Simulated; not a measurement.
ZnS (P3m1, No. 156, 40 atoms in the cell; start mp-556280; a measured phase of this formula has another space group) was calculated with PBEsol (plane waves, PAW).

Numerical settings: plane-wave cutoff 520 eV, 12×12×1 k mesh (along the axes of the cell as run), Fermi–Dirac smearing 0.01 eV, scalar-relativistic PAW data made under PBE.

Cell (relaxed at this level):

```cif
data_S20Zn20
_chemical_formula_sum 'Zn20 S20'
_space_group_name_H-M_alt 'P3m1'
_space_group_IT_number 156
_space_group_name_Hall 'P 3 -2"'
_cell_length_a 3.78630
_cell_length_b 3.78630
_cell_length_c 61.89337
_cell_angle_alpha 90.000
_cell_angle_beta 90.000
_cell_angle_gamma 120.000
loop_
_atom_site_label
_atom_site_type_symbol
_atom_site_symmetry_multiplicity
_atom_site_Wyckoff_symbol
_atom_site_fract_x
_atom_site_fract_y
_atom_site_fract_z
_atom_site_occupancy
Zn1 Zn 1 a 0.00000 0.00000 0.65002 1
Zn2 Zn 1 a 0.00000 0.00000 0.05006 1
Zn3 Zn 1 c 0.66667 0.33333 0.59997 1
Zn4 Zn 1 b 0.33333 0.66667 0.80008 1
Zn5 Zn 1 c 0.66667 0.33333 0.29999 1
Zn6 Zn 1 b 0.33333 0.66667 0.95004 1
Zn7 Zn 1 b 0.33333 0.66667 0.49996 1
Zn8 Zn 1 b 0.33333 0.66667 0.35005 1
Zn9 Zn 1 b 0.33333 0.66667 0.10003 1
Zn10 Zn 1 c 0.66667 0.33333 0.90000 1
Zn11 Zn 1 a 0.00000 0.00000 0.54993 1
Zn12 Zn 1 c 0.66667 0.33333 0.00010 1
Zn13 Zn 1 c 0.66667 0.33333 0.44998 1
Zn14 Zn 1 a 0.00000 0.00000 0.40001 1
Zn15 Zn 1 c 0.66667 0.33333 0.15000 1
Zn16 Zn 1 a 0.00000 0.00000 0.85003 1
Zn17 Zn 1 a 0.00000 0.00000 0.19998 1
Zn18 Zn 1 b 0.33333 0.66667 0.69998 1
Zn19 Zn 1 c 0.66667 0.33333 0.75002 1
Zn20 Zn 1 b 0.33333 0.66667 0.24995 1
S1 S 1 c 0.66667 0.33333 0.33753 1
S2 S 1 a 0.00000 0.00000 0.68748 1
S3 S 1 b 0.33333 0.66667 0.83753 1
S4 S 1 b 0.33333 0.66667 0.28742 1
S5 S 1 a 0.00000 0.00000 0.23745 1
S6 S 1 c 0.66667 0.33333 0.03756 1
S7 S 1 b 0.33333 0.66667 0.38751 1
S8 S 1 a 0.00000 0.00000 0.08753 1
S9 S 1 a 0.00000 0.00000 0.88750 1
S10 S 1 b 0.33333 0.66667 0.98758 1
S11 S 1 c 0.66667 0.33333 0.48746 1
S12 S 1 b 0.33333 0.66667 0.73745 1
S13 S 1 b 0.33333 0.66667 0.53743 1
S14 S 1 c 0.66667 0.33333 0.78755 1
S15 S 1 c 0.66667 0.33333 0.63750 1
S16 S 1 a 0.00000 0.00000 0.58740 1
S17 S 1 b 0.33333 0.66667 0.13751 1
S18 S 1 c 0.66667 0.33333 0.93747 1
S19 S 1 a 0.00000 0.00000 0.43748 1
S20 S 1 c 0.66667 0.33333 0.18748 1
```

Q: What does this level give for the band gap?

A: 
* **band gap**: 2.10 eV (on the SCF k mesh)

Note: the relaxation could not lower the start's symmetry, so the cell can be a saddle point above a distorted one.

It cost very roughly 50 core-minutes of CPU time.

A start named mp-… is a Materials Project structure, which need not be a measured phase.
